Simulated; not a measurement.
# What isotropic strain +2.50 % does to HgTe

The reference is HgTe in the zinc blende structure (space group F-43m, No. 216; a = 6.573 Å).

Perturbation: the cell is scaled by 1.0250 in all directions; the atoms relax in the strained cell.

Method: r2SCAN/PAW, no spin-orbit coupling. Γ-centred 12×12×12 mesh, Fermi–Dirac width 0.05 eV.

```csv
quantity,base,changed,shift
volume per atom,35.49 Å³,38.22 Å³,+2.73 Å³
space group,F-43m (No. 216),F-43m (No. 216),–
shortest interatomic distance,2.846 Å,2.917 Å,+0.071 Å
energy relative to the base (free energy F),0 meV/atom,+23 meV/atom,+23 meV/atom
pressure,0.0 GPa,-2.5 GPa,-2.5 GPa
band gap,zero,zero,–
```

Cost of the whole job for the changed cell (relaxation, final SCF and bands): very roughly 50 core-seconds.

Spin-orbit coupling, missing from the scalar runs, can matter with Hg and Te. Stability against distortions was not tested. The final runs are not spin-polarised. The zero gap is a property of the material: HgTe is a semimetal with inverted bands, and its filled and empty p-like levels touch at Γ by cubic symmetry, which isotropic strain keeps.
